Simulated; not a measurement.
Step 2 of the relaxation of Be on the B site in zinc-blende BN, charge −1: positions (Å) and forces (eV/Å). Computed with PBE, PAW (plane waves to 420 eV). 2×2×2 shifted k-points, no spin polarisation. The relaxation began from host sites, with small random moves. Other starts of this defect can end lower.

```
64
Lattice="7.2497 0.0000 0.0000 0.0000 0.0000 -7.2497 0.0000 7.2497 0.0000" Properties=species:S:1:pos:R:3:forces:R:3 pbc="T T T"
Be    -0.0172    -0.0127     0.0231    0.6350    1.0243   -0.7810
B      0.0038     1.8373    -1.8111   -0.6937   -0.8675   -0.0197
B      1.8345     1.8140    -0.0023   -1.3500   -0.3783    0.6550
B      1.8478    -0.0208    -1.8286   -1.7944    0.3851    1.0505
N      0.9044     2.7102    -0.9275    0.3686    0.8464    0.6248
N      0.8847     0.9105    -2.7367    1.2220    0.5124    0.6176
N      2.7107     0.9268    -0.9017    0.8154   -0.4704   -0.6963
N      2.7147     2.7339    -2.7343    0.2740   -0.3214    0.2129
B      0.0085     3.6508    -0.0099   -0.2267   -0.6333    0.1893
B      0.0080     5.4501    -1.8400    0.4308    0.3923    0.9870
B      1.7939     5.4511     0.0133    0.2798    0.0665   -1.1448
B      1.8250     3.6303    -1.8088   -0.5321   -0.0538   -0.4324
N      0.9337     6.3262    -0.9241    0.8021   -0.9789   -1.3848
N      0.8917     4.5263    -2.7388    0.6631    0.3436    0.4054
N      2.7334     4.5196    -0.9283   -0.0440    0.2802    0.6722
N      2.7013     6.3647    -2.7255    1.2546   -0.7206   -0.2738
B      0.0079     0.0253    -3.5870   -0.3561   -0.4579   -1.6169
B      0.0079     1.8191    -5.3962    0.3949   -0.0207   -1.6958
B      1.8281     1.8098    -3.6387   -0.8020    0.3709    0.1257
B      1.7938     0.0242    -5.4580    0.4259   -0.1295    0.4735
N      0.8957     2.7509    -4.5413    0.4580   -0.5223    0.6362
N      0.9531     0.9292    -6.2978   -0.1764    1.5226    0.0595
N      2.7229     0.9135    -4.5130    0.2609    0.1957   -0.6284
N      2.6981     2.7234    -6.3530    1.2914    0.1599   -0.0379
B      0.0028     3.6397    -3.6250   -0.0500   -0.0665   -0.3158
B     -0.0157     5.4663    -5.4488   -0.0177   -0.2026    0.0619
B      1.8199     5.4472    -3.6248   -0.5425    0.0605   -0.4684
B      1.8097     3.6200    -5.4496   -0.1551    0.3492   -0.0003
N      0.9158     6.3621    -4.5466   -0.4325   -0.2605    0.6211
N      0.9227     4.5301    -6.3583   -0.6435    0.1662    0.3590
N      2.7145     4.5347    -4.5398    0.2208    0.0801    0.2403
N      2.7041     6.3422    -6.3473    0.7031    0.1899   -0.0096
B      3.6235     0.0040    -0.0077   -0.0651   -0.1092    0.2513
B      3.6202     1.8185    -1.8308    0.0949    0.1134    0.4579
B      5.4517     1.8413    -0.0234    0.0759   -0.7221    0.1834
B      5.4144     0.0300    -1.8111    1.0321    0.1846    0.1294
N      4.5310     2.7334    -0.9009   -0.2954   -0.0112   -0.6352
N      4.5207     0.9042    -2.7257   -0.0062    0.7504   -0.2594
N      6.3104     0.9618    -0.9379   -0.5794    0.3672   -0.6588
N      6.3620     2.7425    -2.7319   -0.7515    0.0209    0.1565
B      3.6363     3.6213    -0.0181   -0.4517    0.3485    0.5839
B      3.6316     5.4332    -1.8069   -0.1978    0.4791   -0.3512
B      5.4844     5.4386    -0.0161   -1.3126    0.7964    1.0746
B      5.4287     3.6444    -1.8138    0.3608   -0.2238   -0.0367
N      4.5316     6.3590    -0.9243   -0.1427   -0.3974    0.4158
N      4.5357     4.5487    -2.7274   -0.1437   -0.2268    0.0814
N      6.3239     4.5493    -0.8952    0.9691   -0.5344   -1.1134
N      6.3530     6.3609    -2.7341   -0.4458   -0.1195    0.4207
B      3.6217     0.0278    -3.6277   -0.0195   -0.6687   -0.1104
B      3.6336     1.8186    -5.4458   -0.4633   -0.0993    0.1694
B      5.4414     1.8361    -3.6369    0.0480   -0.2443    0.1133
B      5.4129     0.0323    -5.4484    1.0680   -1.3532   -0.1014
N      4.5266     2.7333    -4.5384    0.0215   -0.1047    0.0392
N      4.5323     0.8967    -6.3299   -0.5233    0.9957   -0.9308
N      6.3375     0.9292    -4.5549   -0.0992   -0.2259    1.2019
N      6.3244     2.7440    -6.3391    0.8395   -0.2358   -0.3173
B      3.6238     3.6351    -3.6371   -0.0100    0.0865   -0.0241
B      3.6324     5.4417    -5.4373   -0.3162    0.2528   -0.1623
B      5.4564     5.4400    -3.6281   -0.3394    0.5335   -0.2587
B      5.4302     3.6376    -5.4606    0.1787    0.0408    0.6862
N      4.5241     6.3640    -4.5346   -0.0170   -0.2286    0.3653
N      4.5221     4.5281    -6.3276    0.0578    0.2170   -1.0024
N      6.3422     4.5285    -4.5172    0.0512    0.3489   -0.6048
N      6.3199     6.3232    -6.3416   -1.3015   -0.8925    1.7506
```

The cell's energy here lies 0.80 eV above the relaxed end, reached after 5 steps.
